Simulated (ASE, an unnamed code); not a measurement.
composition Li2ClF, cell Li24Cl12F12, held well above this temperature first, at a temperature that wasn't checked against the liquidus, so perhaps supercooled [in the CHGNet run: it was liquid; mean temperature 737 K (target 700 K); density 1.47 g/cm³, volume -3 % from the start cell's], 700 K. 6 frames were taken from MD with the machine-learned potential CHGNet 0.3.0 (ASE) and computed both with PBE (unnamed code) and with the machine-learned potential CHGNet 0.3.0.

| Quantity | Value |
|---|---|
| plane-wave cutoff | 420 eV |
| k-points | Γ only |
| Fermi-Dirac width | 0.060 eV |
| spin | not polarised; no spin-orbit coupling |

The cell was prepared with CHGNet: 80 FIRE steps from the random lattice; melt: 800 steps of 1.5 fs, 1326 K, NVT (Langevin); cool: 300 steps of 1.5 fs, 1326 to 896 K, NVT (Langevin); cool: 400 steps of 1.5 fs, 896 to 700 K, Langevin with a Berendsen-type barostat every 10 steps; settle: 800 steps of 1.5 fs, 700 K, Langevin with a Berendsen-type barostat every 10 steps; hold: 300 steps, 700 K, NVT (Langevin) at the mean cell. The atoms began on random sites, so units and networks may differ from a laboratory melt's. Nuclei are classical, so zero-point motion is missing. On the run's last frame a denser k-mesh moved the forces by 0.003 eV/Å rms, the static pressure by -0.02 GPa and the free energy by -1 meV/atom, which is about how far such values are converged in k-points; the cutoff wasn't tested.

**Question.** Is the potential accurate for this state? Give its errors.

**Answer.** 
```yaml
rms force component in DFT: 0.48 eV/Å
rms force difference, CHGNet less DFT: 0.160 eV/Å
relative_force_difference: 33 %
slope of CHGNet against DFT forces: 0.81
rms_difference_of_relative_energies: 3.4 meV/atom
spread of DFT energies over the frames: 7.6 meV/atom
static pressure, CHGNet less DFT: +0.26 GPa
force_difference_by_element: Cl 0.135, F 0.163, Li 0.169 eV/Å
```
Forces are off by 33 % of their rms size. The potential was trained on another code's PBE and PBE+U relaxation paths of database crystals (MPtrj), so part of the difference may be that of settings. The k-mesh explains little of it: a denser one moves the DFT forces of one frame by 0.003 eV/Å rms and its pressure by -0.02 GPa.
